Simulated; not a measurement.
A periodic model of amorphous Zr29O58 on rock-salt TiN (111): The frame is taken from a snapshot of dynamics held at 300 K (mean kinetic temperature of the stretch 328 K), run with the CHGNet potential and a short-range wall. O and N atoms were pushed apart under 1.9 Å during the dynamics, to hinder bonds among them. The film was packed at a set density and make-up, and crystal atoms are held in the hot stages. The stretch lasted under a few ps.

```yaml
crystal:
  lattice:
    - [9.00904, 0.00000, 0.00000]
    - [0.00000, 10.40274, 0.00000]
    - [0.00000, 0.00000, 20.45226]
  atoms:
    - { symbol: N, position: [0.17678, 0.07479, 0.02351] }
    - { symbol: N, position: [0.00030, 0.34481, 0.01130] }
    - { symbol: N, position: [0.17493, 0.57265, 0.00841] }
    - { symbol: N, position: [0.99345, 0.82666, 0.00449] }
    - { symbol: N, position: [0.50232, 0.07788, 0.01204] }
    - { symbol: N, position: [0.34671, 0.33309, 0.00751] }
    - { symbol: N, position: [0.49765, 0.58116, 0.01862] }
    - { symbol: N, position: [0.32999, 0.82013, 0.01537] }
    - { symbol: N, position: [0.86059, 0.10300, 0.00862] }
    - { symbol: N, position: [0.67054, 0.32072, 0.01011] }
    - { symbol: N, position: [0.83808, 0.58722, 0.01026] }
    - { symbol: N, position: [0.67941, 0.83267, 0.02116] }
    - { symbol: N, position: [0.00000, 0.00000, 0.13455] }
    - { symbol: N, position: [0.16667, 0.25000, 0.13455] }
    - { symbol: N, position: [0.00000, 0.50000, 0.13455] }
    - { symbol: N, position: [0.16667, 0.75000, 0.13455] }
    - { symbol: N, position: [0.33333, 0.00000, 0.13455] }
    - { symbol: N, position: [0.50000, 0.25000, 0.13455] }
    - { symbol: N, position: [0.33333, 0.50000, 0.13455] }
    - { symbol: N, position: [0.50000, 0.75000, 0.13455] }
    - { symbol: N, position: [0.66666, 0.00000, 0.13455] }
    - { symbol: N, position: [0.83333, 0.25000, 0.13455] }
    - { symbol: N, position: [0.66666, 0.50000, 0.13455] }
    - { symbol: N, position: [0.83333, 0.75000, 0.13455] }
    - { symbol: N, position: [0.16996, 0.40712, 0.25457] }
    - { symbol: N, position: [0.01120, 0.14868, 0.25574] }
    - { symbol: N, position: [0.17026, 0.91338, 0.25704] }
    - { symbol: N, position: [0.99886, 0.67101, 0.25943] }
    - { symbol: N, position: [0.48785, 0.41188, 0.24993] }
    - { symbol: N, position: [0.32639, 0.15002, 0.25218] }
    - { symbol: N, position: [0.48226, 0.91587, 0.25782] }
    - { symbol: N, position: [0.32797, 0.67190, 0.25674] }
    - { symbol: N, position: [0.83264, 0.41433, 0.25566] }
    - { symbol: N, position: [0.65749, 0.16612, 0.25067] }
    - { symbol: N, position: [0.83398, 0.90729, 0.25556] }
    - { symbol: N, position: [0.65832, 0.65364, 0.26284] }
    - { symbol: Ti, position: [0.00390, 0.18088, 0.07127] }
    - { symbol: Ti, position: [0.15839, 0.42251, 0.06385] }
    - { symbol: Ti, position: [0.00409, 0.67062, 0.07814] }
    - { symbol: Ti, position: [0.15379, 0.91947, 0.07615] }
    - { symbol: Ti, position: [0.32852, 0.16768, 0.07511] }
    - { symbol: Ti, position: [0.51448, 0.41974, 0.07419] }
    - { symbol: Ti, position: [0.34646, 0.66476, 0.07519] }
    - { symbol: Ti, position: [0.49298, 0.91209, 0.06694] }
    - { symbol: Ti, position: [0.66802, 0.16017, 0.07382] }
    - { symbol: Ti, position: [0.83765, 0.43350, 0.06424] }
    - { symbol: Ti, position: [0.67516, 0.66829, 0.07598] }
    - { symbol: Ti, position: [0.83280, 0.93068, 0.07268] }
    - { symbol: Ti, position: [0.16667, 0.08333, 0.19450] }
    - { symbol: Ti, position: [0.00000, 0.33333, 0.19450] }
    - { symbol: Ti, position: [0.16667, 0.58334, 0.19450] }
    - { symbol: Ti, position: [0.00000, 0.83334, 0.19450] }
    - { symbol: Ti, position: [0.50000, 0.08333, 0.19450] }
    - { symbol: Ti, position: [0.33333, 0.33333, 0.19450] }
    - { symbol: Ti, position: [0.50000, 0.58334, 0.19450] }
    - { symbol: Ti, position: [0.33333, 0.83334, 0.19450] }
    - { symbol: Ti, position: [0.83333, 0.08333, 0.19450] }
    - { symbol: Ti, position: [0.66666, 0.33333, 0.19450] }
    - { symbol: Ti, position: [0.83333, 0.58334, 0.19450] }
    - { symbol: Ti, position: [0.66666, 0.83334, 0.19450] }
    - { symbol: Ti, position: [0.00670, 0.99400, 0.31276] }
    - { symbol: Ti, position: [0.17057, 0.24067, 0.31728] }
    - { symbol: Ti, position: [0.99232, 0.50816, 0.30823] }
    - { symbol: Ti, position: [0.17091, 0.74830, 0.31505] }
    - { symbol: Ti, position: [0.30617, 0.00606, 0.31684] }
    - { symbol: Ti, position: [0.49553, 0.23835, 0.30645] }
    - { symbol: Ti, position: [0.32801, 0.49700, 0.30799] }
    - { symbol: Ti, position: [0.50205, 0.74830, 0.31258] }
    - { symbol: Ti, position: [0.67013, 0.00035, 0.31306] }
    - { symbol: Ti, position: [0.82971, 0.25253, 0.31239] }
    - { symbol: Ti, position: [0.65516, 0.48709, 0.31386] }
    - { symbol: Ti, position: [0.82075, 0.72965, 0.32160] }
    - { symbol: Zr, position: [0.95106, 0.58437, 0.62910] }
    - { symbol: Zr, position: [0.46772, 0.23900, 0.44754] }
    - { symbol: Zr, position: [0.15868, 0.73607, 0.94123] }
    - { symbol: Zr, position: [0.58854, 0.50000, 0.66135] }
    - { symbol: Zr, position: [0.42022, 0.85878, 0.48259] }
    - { symbol: Zr, position: [0.68751, 0.75546, 0.57200] }
    - { symbol: Zr, position: [0.18993, 0.21866, 0.82824] }
    - { symbol: Zr, position: [0.28592, 0.68538, 0.67895] }
    - { symbol: Zr, position: [0.07693, 0.53553, 0.82360] }
    - { symbol: Zr, position: [0.04523, 0.29341, 0.45891] }
    - { symbol: Zr, position: [0.38957, 0.96279, 0.93693] }
    - { symbol: Zr, position: [0.71535, 0.02668, 0.82811] }
    - { symbol: Zr, position: [0.94375, 0.92768, 0.71237] }
    - { symbol: Zr, position: [0.53269, 0.18975, 0.68986] }
    - { symbol: Zr, position: [0.03848, 0.79738, 0.48401] }
    - { symbol: Zr, position: [0.50419, 0.23666, 0.94800] }
    - { symbol: Zr, position: [0.37816, 0.51173, 0.93827] }
    - { symbol: Zr, position: [0.80014, 0.73957, 0.94495] }
    - { symbol: Zr, position: [0.91171, 0.24074, 0.68490] }
    - { symbol: Zr, position: [0.85519, 0.27473, 0.94666] }
    - { symbol: Zr, position: [0.33050, 0.54591, 0.45373] }
    - { symbol: Zr, position: [0.68883, 0.45110, 0.81697] }
    - { symbol: Zr, position: [0.31134, 0.96946, 0.72608] }
    - { symbol: Zr, position: [0.71493, 0.52429, 0.46888] }
    - { symbol: Zr, position: [0.58281, 0.75484, 0.79989] }
    - { symbol: Zr, position: [0.24443, 0.38490, 0.69269] }
    - { symbol: Zr, position: [0.77468, 0.06387, 0.55228] }
    - { symbol: Zr, position: [0.17227, 0.09868, 0.57047] }
    - { symbol: Zr, position: [0.02573, 0.01463, 0.94613] }
    - { symbol: O, position: [0.22196, 0.39871, 0.86054] }
    - { symbol: O, position: [0.65854, 0.60302, 0.74423] }
    - { symbol: O, position: [0.72217, 0.19733, 0.62722] }
    - { symbol: O, position: [0.27244, 0.71173, 0.49802] }
    - { symbol: O, position: [0.34913, 0.84080, 0.37454] }
    - { symbol: O, position: [0.11677, 0.02804, 0.76282] }
    - { symbol: O, position: [0.95605, 0.05403, 0.62825] }
    - { symbol: O, position: [0.53310, 0.02246, 0.74775] }
    - { symbol: O, position: [0.84469, 0.43088, 0.66256] }
    - { symbol: O, position: [0.65778, 0.32839, 0.37169] }
    - { symbol: O, position: [0.95761, 0.64181, 0.52914] }
    - { symbol: O, position: [0.19441, 0.42711, 0.49092] }
    - { symbol: O, position: [0.63142, 0.33975, 0.73918] }
    - { symbol: O, position: [0.00777, 0.17138, 0.88463] }
    - { symbol: O, position: [0.78331, 0.84053, 0.77766] }
    - { symbol: O, position: [0.17122, 0.56502, 0.37681] }
    - { symbol: O, position: [0.89167, 0.42813, 0.85384] }
    - { symbol: O, position: [0.48857, 0.56869, 0.36593] }
    - { symbol: O, position: [0.85074, 0.09933, 0.75295] }
    - { symbol: O, position: [0.84474, 0.87919, 0.51887] }
    - { symbol: O, position: [0.84559, 0.78304, 0.64949] }
    - { symbol: O, position: [0.67162, 0.83646, 0.36090] }
    - { symbol: O, position: [0.37950, 0.52695, 0.72230] }
    - { symbol: O, position: [0.19768, 0.92563, 0.52322] }
    - { symbol: O, position: [0.97593, 0.67917, 0.88311] }
    - { symbol: O, position: [0.17492, 0.53996, 0.62573] }
    - { symbol: O, position: [0.14987, 0.08451, 0.37708] }
    - { symbol: O, position: [0.53465, 0.90670, 0.86644] }
    - { symbol: O, position: [0.19395, 0.91618, 0.89001] }
    - { symbol: O, position: [0.34208, 0.24108, 0.75080] }
    - { symbol: O, position: [0.01636, 0.80698, 0.38574] }
    - { symbol: O, position: [0.64155, 0.63153, 0.87748] }
    - { symbol: O, position: [0.83337, 0.93222, 0.89758] }
    - { symbol: O, position: [0.38842, 0.78541, 0.75436] }
    - { symbol: O, position: [0.57108, 0.70142, 0.48456] }
    - { symbol: O, position: [0.34756, 0.07639, 0.64431] }
    - { symbol: O, position: [0.62867, 0.14590, 0.49444] }
    - { symbol: O, position: [0.35333, 0.13117, 0.88348] }
    - { symbol: O, position: [0.52916, 0.42327, 0.48112] }
    - { symbol: O, position: [0.48446, 0.68251, 0.62913] }
    - { symbol: O, position: [0.10629, 0.26776, 0.63346] }
    - { symbol: O, position: [0.34117, 0.33158, 0.36534] }
    - { symbol: O, position: [0.15657, 0.84788, 0.67843] }
    - { symbol: O, position: [0.43583, 0.35310, 0.63934] }
    - { symbol: O, position: [0.27368, 0.63597, 0.86880] }
    - { symbol: O, position: [0.68563, 0.18061, 0.88482] }
    - { symbol: O, position: [0.06754, 0.33458, 0.75796] }
    - { symbol: O, position: [0.28150, 0.19245, 0.49870] }
    - { symbol: O, position: [0.71019, 0.55594, 0.57388] }
    - { symbol: O, position: [0.83400, 0.06968, 0.36111] }
    - { symbol: O, position: [0.56494, 0.91972, 0.56129] }
    - { symbol: O, position: [0.00075, 0.33148, 0.36592] }
    - { symbol: O, position: [0.80208, 0.58943, 0.38316] }
    - { symbol: O, position: [0.06599, 0.60977, 0.73141] }
    - { symbol: O, position: [0.98165, 0.13772, 0.51312] }
    - { symbol: O, position: [0.49679, 0.08622, 0.36794] }
    - { symbol: O, position: [0.53648, 0.40846, 0.88486] }
    - { symbol: O, position: [0.85467, 0.38261, 0.48736] }
```

Method: PBE, scalar-relativistic without spin-orbit coupling (plane waves to 420 eV, PAW). Sampling: a 2×2×1 Γ-centred mesh; Fermi-Dirac width 0.1 eV; no spin polarisation.

Q: What static pressure (without the ions' kinetic part) does the frame have on this sampling and cutoff?

A: -1.95 GPa

Q: Which atoms bear the largest forces, and how large is the r.m.s. force component?

A: N26 (2.67 eV/Å along [-0.61, 0.78, 0.13]), Ti65 (2.45 eV/Å along [0.90, -0.37, 0.21]), Ti63 (2.42 eV/Å along [0.50, -0.73, 0.45]), N30 (2.35 eV/Å along [0.25, 0.92, 0.31]), N36 (2.21 eV/Å along [0.39, 0.59, -0.70]), Zr94 (2.19 eV/Å along [-0.39, 0.61, 0.69]), Ti72 (2.06 eV/Å along [0.26, 0.78, -0.57]), O140 (1.96 eV/Å along [-0.99, -0.12, -0.08]). The r.m.s. component is 0.66 eV/Å.
